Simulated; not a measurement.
A set of related cells and their Bader charge of O.

Cell A: a layer of MoS2 (R3m), 49 atoms, hexagonal cell of 12.61 Å (137.8 Å²), symmetry P3m1 within 0.02 Å, 4.5 Å thick under 16 Å of vacuum, in-plane vectors held at the crystal's; planes from bottom to top: S16 | Mo16 | S16 | O, its two faces unlike (dipole correction applied); added, foreign or displaced atoms, above the top plane: O bound to 1 S at 1.49 Å; the host is a cell whose start was taken from, or built on, an entry of a structure database, and that this text hasn't matched to a measured one; spin state with PBE: run without spin, k-point mesh 2×2×1.
```
CELL_PARAMETERS angstrom
     12.61276     0.00000     0.00000
     -6.30638    10.92297     0.00000
      0.00000     0.00000    20.31750
ATOMIC_POSITIONS crystal
  Mo 0.99704 0.99852 0.46468
  S  0.16667 0.08333 0.53767
  S  0.16667 0.08333 0.38885
  Mo 0.99999 0.25001 0.46560
  S  0.16682 0.33330 0.54278
  S  0.16588 0.33435 0.38788
  Mo 0.00003 0.50002 0.46593
  S  0.16677 0.58339 0.54302
  S  0.16645 0.58322 0.38861
  Mo 0.99999 0.74999 0.46560
  S  0.16682 0.83352 0.54278
  S  0.16588 0.83153 0.38788
  Mo 0.25148 0.99852 0.46468
  S  0.41648 0.08318 0.54278
  S  0.41847 0.08412 0.38788
  Mo 0.25148 0.25296 0.46468
  S  0.41648 0.33330 0.54278
  S  0.41847 0.33435 0.38788
  Mo 0.24968 0.49991 0.46566
  S  0.41666 0.58333 0.54282
  S  0.41665 0.58331 0.38859
  Mo 0.24968 0.74977 0.46566
  S  0.41666 0.83334 0.54282
  S  0.41665 0.83335 0.38859
  Mo 0.50023 0.00032 0.46566
  S  0.66661 0.08323 0.54302
  S  0.66678 0.08355 0.38861
  Mo 0.50001 0.25001 0.46560
  S  0.66641 0.33321 0.54303
  S  0.66701 0.33351 0.38871
  Mo 0.50023 0.49991 0.46566
  S  0.66661 0.58339 0.54302
  S  0.66678 0.58322 0.38861
  Mo 0.50000 0.75000 0.46570
  S  0.66667 0.83334 0.54282
  S  0.66669 0.83335 0.38859
  Mo 0.75009 0.00032 0.46566
  S  0.91670 0.08318 0.54278
  S  0.91565 0.08412 0.38788
  Mo 0.74998 0.24997 0.46593
  S  0.91679 0.33321 0.54303
  S  0.91649 0.33351 0.38871
  Mo 0.74998 0.50002 0.46593
  S  0.91679 0.58359 0.54303
  S  0.91649 0.58299 0.38871
  Mo 0.75009 0.74977 0.46566
  S  0.91670 0.83352 0.54278
  S  0.91565 0.83153 0.38788
  O  0.16667 0.08333 0.61079
```

Cell B: a layer of MoS2 (R3m), 48 atoms, hexagonal cell of 12.61 Å (137.8 Å²), symmetry P3m1 within 0.02 Å, 3.3 Å thick under 16 Å of vacuum, in-plane vectors held at the crystal's; planes from bottom to top: S16 | Mo16 | O | S15; added, foreign or displaced atoms, within the planes: O bound to 3 Mo at 2.06 Å; the host is a cell whose start was taken from, or built on, an entry of a structure database, and that this text hasn't matched to a measured one; spin state with PBE: run without spin, k-point mesh 2×2×1.
```yaml
crystal:
  lattice:
    - [12.61276, 0.00000, 0.00000]
    - [-6.30638, 10.92297, 0.00000]
    - [0.00000, 0.00000, 18.91874]
  atoms:
    - { symbol: Mo, position: [0.00637, 0.00318, 0.49790] }
    - { symbol: O, position: [0.16667, 0.08333, 0.55560] }
    - { symbol: S, position: [0.16667, 0.08333, 0.41008] }
    - { symbol: Mo, position: [0.00063, 0.24937, 0.50019] }
    - { symbol: S, position: [0.16709, 0.32866, 0.58282] }
    - { symbol: S, position: [0.16787, 0.33392, 0.41748] }
    - { symbol: Mo, position: [0.00025, 0.50013, 0.50116] }
    - { symbol: S, position: [0.16665, 0.58333, 0.58421] }
    - { symbol: S, position: [0.16732, 0.58366, 0.41871] }
    - { symbol: Mo, position: [0.00063, 0.75126, 0.50019] }
    - { symbol: S, position: [0.16709, 0.83844, 0.58282] }
    - { symbol: S, position: [0.16787, 0.83394, 0.41748] }
    - { symbol: Mo, position: [0.24682, 0.00318, 0.49790] }
    - { symbol: S, position: [0.41156, 0.08291, 0.58282] }
    - { symbol: S, position: [0.41606, 0.08213, 0.41748] }
    - { symbol: Mo, position: [0.24682, 0.24363, 0.49790] }
    - { symbol: S, position: [0.41156, 0.32866, 0.58282] }
    - { symbol: S, position: [0.41606, 0.33392, 0.41748] }
    - { symbol: Mo, position: [0.25019, 0.49934, 0.50144] }
    - { symbol: S, position: [0.41625, 0.58250, 0.58460] }
    - { symbol: S, position: [0.41685, 0.58370, 0.41886] }
    - { symbol: Mo, position: [0.25019, 0.75086, 0.50144] }
    - { symbol: S, position: [0.41625, 0.83375, 0.58460] }
    - { symbol: S, position: [0.41685, 0.83315, 0.41886] }
    - { symbol: Mo, position: [0.49914, 0.99981, 0.50144] }
    - { symbol: S, position: [0.66667, 0.08335, 0.58421] }
    - { symbol: S, position: [0.66634, 0.08268, 0.41871] }
    - { symbol: Mo, position: [0.49874, 0.24937, 0.50019] }
    - { symbol: S, position: [0.66533, 0.33267, 0.58358] }
    - { symbol: S, position: [0.66677, 0.33338, 0.41811] }
    - { symbol: Mo, position: [0.49914, 0.49934, 0.50144] }
    - { symbol: S, position: [0.66667, 0.58333, 0.58421] }
    - { symbol: S, position: [0.66634, 0.58366, 0.41871] }
    - { symbol: Mo, position: [0.50000, 0.75000, 0.50193] }
    - { symbol: S, position: [0.66750, 0.83375, 0.58460] }
    - { symbol: S, position: [0.66630, 0.83315, 0.41886] }
    - { symbol: Mo, position: [0.75066, 0.99981, 0.50144] }
    - { symbol: S, position: [0.92134, 0.08291, 0.58282] }
    - { symbol: S, position: [0.91608, 0.08213, 0.41748] }
    - { symbol: Mo, position: [0.74987, 0.24975, 0.50116] }
    - { symbol: S, position: [0.91733, 0.33267, 0.58358] }
    - { symbol: S, position: [0.91662, 0.33338, 0.41811] }
    - { symbol: Mo, position: [0.74987, 0.50013, 0.50116] }
    - { symbol: S, position: [0.91733, 0.58467, 0.58358] }
    - { symbol: S, position: [0.91662, 0.58323, 0.41811] }
    - { symbol: Mo, position: [0.75066, 0.75086, 0.50144] }
    - { symbol: S, position: [0.92134, 0.83844, 0.58282] }
    - { symbol: S, position: [0.91608, 0.83394, 0.41748] }
```

Computed with an electronic-structure code (plane waves, PAW), its PAW set soft_1, cutoff 420 eV. The structures are at rest with PBE+D3(BJ), within the held lattices; other levels are single points on them. Neutral cells; Fermi-Dirac smearing of at most 0.05 eV in the solids, energies taken to zero width. The lattices are those relaxed with PBE+D3(BJ), so at other levels the solids can be strained. Larger cells are relaxed from a start prepared with the learned potential CHGNet till forces fall under 0.03 eV/Å, which some starts already meet. No structure search was made; lower ones may exist. No Hubbard U is applied. No correction for cell size. A dispersion term ran beside these levels; it doesn't touch the electrons. Electrons of density maxima off the nuclei are shared among the atoms. Mean over the atoms, with the range where they differ; positive means electrons lost.

What does PBE give for the Bader charge of O of each cell (e)?


```
system    PBE
------  -----
A       -1.16
B       -1.00
```

With PBE the value of B exceeds that of A by 0.16 e.

The program is a quantum-chemistry and plane-wave code.
